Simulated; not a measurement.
# CO on the 1x1 (100) surface of monoclinic ZrO2 (cut with top plane 2 O), one in a 1x1 cell, started at the site 'over Zr at depth 1.1 Å'

Host crystal: monoclinic ZrO2, with a band gap (PBE, scalar-relativistic without spin-orbit coupling).

Calculation: HSE06, at the PBE geometry (plane waves to 420 eV, PAW).

Set-up: 26 atoms, 9.4 Å thick at the start under the adsorbate (thin: gaps and levels are the slab's own); mesh 3x3x1; 0.01 eV smearing; dipole correction on; single point; no symmetry held, on the structure that PBE left; no spin, no spin-orbit, no U, no dispersion correction. At the end it is bonded to Zr. In PBE it is, or lies within 0.03 eV of, the lowest of the starts that converged; the order may differ at this level.

adsorption energy against CO(g) at the same level: -0.45 eV
change of the step from the bottom to the top vacuum level, against the clean slab: -0.78 eV
height of the binding atom over the mean of the host atoms within 0.3 Å of the top one: 2.201 bohr
nearest host atoms of the binding atom: Zr at 2.56 Å, O at 2.90 Å, O at 3.00 Å
caution: the clean host was not checked against rearrangement in a larger or rattled cell
note: in the relaxation the adsorbate left its starting site by 1.3 Å
cost: very roughly 60 core-minutes

A negative adsorption energy means that the adsorbate is more stable on the surface than in its reference.
